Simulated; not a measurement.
**What Ge → Te does to hypothetical rock salt WGe**

The parent structure is WGe in the rock salt structure (space group Fm-3m, No. 225; a = 5.156 Å; a hypothetical phase, not in the database extracts checked).

Now apply this change: full substitution Ge → Te; the structure is relaxed again.

All numbers come from PBE (PAW; 420 eV plane waves; scalar-relativistic without spin-orbit coupling), earlier PAW set. Γ-centred 14×14×14 mesh, Fermi–Dirac width 0.05 eV, for the changed cell.

```json
[
 {"quantity": "volume per atom", "base": "17.14 Å³", "changed": "21.91 Å³", "shift": "+4.77 Å³"},
 {"quantity": "density", "base": "12.43 g/cm³", "changed": "11.80 g/cm³", "shift": "-0.624 g/cm³"},
 {"quantity": "lattice parameter a", "base": "5.156 Å", "changed": "5.596 Å", "shift": "+0.440 Å"},
 {"quantity": "space group", "base": "Fm-3m (No. 225)", "changed": "Fm-3m (No. 225)", "shift": "–"},
 {"quantity": "shortest interatomic distance", "base": "2.578 Å", "changed": "2.798 Å", "shift": "+0.220 Å"},
 {"quantity": "band gap", "base": "zero", "changed": "zero", "shift": "–"}
]
```

Final structure:

```
CELL_PARAMETERS angstrom
      0.00000     2.79815     2.79815
      2.79815     0.00000     2.79815
      2.79815     2.79815     0.00000
ATOMIC_POSITIONS crystal
  Te 0.00000 0.00000 0.00000
  W  0.50000 0.50000 0.50000
```

No phonon test of stability was made. As relaxed here, WTe is a hypothetical phase, not in the database extracts checked. All final runs are without spin polarisation. WTe has a high density of states at the Fermi level (2.2 states/eV per atom, against 1.0 in WGe) and may be magnetic at this level.
